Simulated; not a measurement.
# SrCl2, response to strain

Start from SrCl2 in the fluorite structure (space group Fm-3m, No. 225; a = 7.041 Å). Axes: x, y, z lie along the cube axes.

Strains are applied to the cell and any free atomic positions relax; under biaxial strain the out-of-plane vector relaxes too.

All numbers come from PBE/PAW, scalar-relativistic without spin-orbit coupling.

Candidates:
(a) biaxial strain −1.00 %, plane normal [001], relaxed out of plane
(b) biaxial strain −0.50 %, plane normal [001], relaxed out of plane
(c) biaxial strain −3.00 %, plane normal [001], relaxed out of plane

Q: Order them by out-of-plane strain, highest first.

A: (c) biaxial strain −3.00 %, plane normal [001], relaxed out of plane (+1.69 %), (a) biaxial strain −1.00 %, plane normal [001], relaxed out of plane (+0.53 %), (b) biaxial strain −0.50 %, plane normal [001], relaxed out of plane (+0.25 %)

Whether these cells are dynamically stable was not tested.
